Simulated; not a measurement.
A periodic model of amorphous carbon (C80):

```
C
1.0
    9.13295     0.10052     0.30747
    0.10074     9.22635    -0.06298
    0.30735    -0.06282     9.08065
C
80
Direct
  0.41334   0.48520   0.72611
  0.24847   0.00335   0.89474
  0.48213   0.42345   0.59351
  0.20173   0.85914   0.89492
  0.71983   0.01012   0.32732
  0.91683   0.61432   0.19558
  0.83043   0.30026   0.89142
  0.65367   0.55654   0.97185
  0.27307   0.30033   0.96625
  0.55202   0.28196   0.58589
  0.15793   0.63886   0.73098
  0.64824   0.94097   0.94642
  0.71160   0.86723   0.42473
  0.46718   0.57527   0.19327
  0.68731   0.99914   0.81591
  0.29034   0.36658   0.21413
  0.50153   0.51406   0.46859
  0.08638   0.28392   0.52167
  0.95818   0.81936   0.57284
  0.19641   0.10387   0.79094
  0.22018   0.59868   0.33916
  0.45798   0.45167   0.86069
  0.68562   0.31592   0.82362
  0.90228   0.80150   0.03083
  0.11808   0.04497   0.66797
  0.25612   0.52261   0.74339
  0.13410   0.06648   0.38088
  0.96457   0.99622   0.17635
  0.95511   0.11190   0.06153
  0.56737   0.52868   0.31417
  0.77164   0.90124   0.04599
  0.38836   0.44990   0.13129
  0.02681   0.83749   0.12910
  0.06801   0.39678   0.64214
  0.58647   0.78619   0.41416
  0.04272   0.56959   0.64117
  0.24891   0.24587   0.11493
  0.60814   0.43933   0.88104
  0.89385   0.19882   0.97782
  0.45546   0.77411   0.03640
  0.30756   0.76034   0.11771
  0.83566   0.25257   0.37701
  0.34624   0.69181   0.26255
  0.44739   0.83064   0.34881
  0.84748   0.09690   0.40977
  0.57750   0.21646   0.42973
  0.54371   0.64888   0.06253
  0.22484   0.25642   0.82219
  0.99809   0.04650   0.32774
  0.08229   0.67572   0.38285
  0.71571   0.08311   0.69055
  0.07381   0.89332   0.66663
  0.69885   0.30297   0.35972
  0.36492   0.42116   0.98352
  0.48820   0.91587   0.99498
  0.28255   0.04855   0.29623
  0.70768   0.44475   0.29137
  0.19146   0.37942   0.73698
  0.35959   0.02326   0.01040
  0.93999   0.36290   0.32879
  0.20585   0.44830   0.32649
  0.01237   0.67378   0.52115
  0.56744   0.63753   0.44115
  0.85544   0.48022   0.26210
  0.07617   0.36500   0.38173
  0.14484   0.79431   0.76599
  0.88113   0.65483   0.04915
  0.83031   0.88158   0.53413
  0.11258   0.13714   0.53399
  0.80103   0.56293   0.95977
  0.94843   0.47475   0.73245
  0.88096   0.45134   0.86581
  0.79656   0.97006   0.17993
  0.18471   0.80327   0.05113
  0.80450   0.03685   0.56492
  0.29482   0.10132   0.14731
  0.63859   0.22868   0.70175
  0.55944   0.07721   0.36809
  0.42305   0.98089   0.34992
  0.00022   0.72425   0.25473
```

The numbers are results of PBE, scalar-relativistic without spin-orbit coupling (plane waves to 420 eV, PAW), not measurements. Neutral PBE cell, which sets geometry, pressure and energy: sampling: a 2×2×2 Γ-centred mesh; Fermi-Dirac width 0.01 eV; collinear spin, started from moments on atoms. In the spin-polarised cell the level spacing at the Fermi energy can part levels of unlike spin.

The cell was made by melting and quenching with the CHGNet potential and then relaxed with DFT. The hot cell started wider than the set density and was brought back towards it in steps. It is the lowest in DFT energy of 2 quenches. It is a model cell: composition and starting density were chosen by hand, and all elements were melted together. No dispersion term was used. A short ab initio anneal came between quench and relaxation. Its density started from a set value of 2.09 and ended at 2.09 g/cm³. The quench (nominally 4100 K/ps over its main leg) was far faster than any real one, so the model tends to hold more defects than a real film. One small periodic cell is one sample of the glass; other quenches scatter about these values. The volume was held where the preparation left it and the shape relaxed.

**Question.** Give the pressure, the energy against reference phases and the spacing of the highest filled and lowest empty levels.

**Answer.** 
```yaml
Pressure on a 2×2×2 Γ-centred mesh: -3.22 GPa
Largest force and stress component on that mesh (the relaxation ran on one k-point at (1/4, 1/4, 1/4)): 0.24 eV/Å and 3.4 GPa
Energy relative to graphite (lowest mix at this level among the phases computed, not always the ambient ones): 77.8 kJ/mol-atom
Level spacing at the Fermi energy on a 2×2×2 Γ-centred mesh (PBE): within the smearing (under twice its width)
net_moment: 0.59 μB (unpaired spins of both signs, a broken-symmetry state)
```

**Question.** At PBE and the zone centre, how localised are the states just below and above the Fermi level (participation number: the atoms over which a state spreads)?

**Answer.** The highest filled state is spread over 16.7 atoms' worth, largest on C56, with weights by element (charge in smoothed Voronoi cells) C 1.00. The lowest empty state is spread over 30.6 atoms' worth, largest on C16, with weights by element (charge in smoothed Voronoi cells) C 1.00.

The levels at the Fermi energy are partly filled. A closed spacing in one fast-quenched cell at PBE doesn't show the material to be a metal.

Neighbours within C-C 1.80 Å count as bonded.

A PBE run started with 1 μB on atoms that lack a bond or may hold spare charge kept moments and lay lower, so the cell was relaxed again with them.
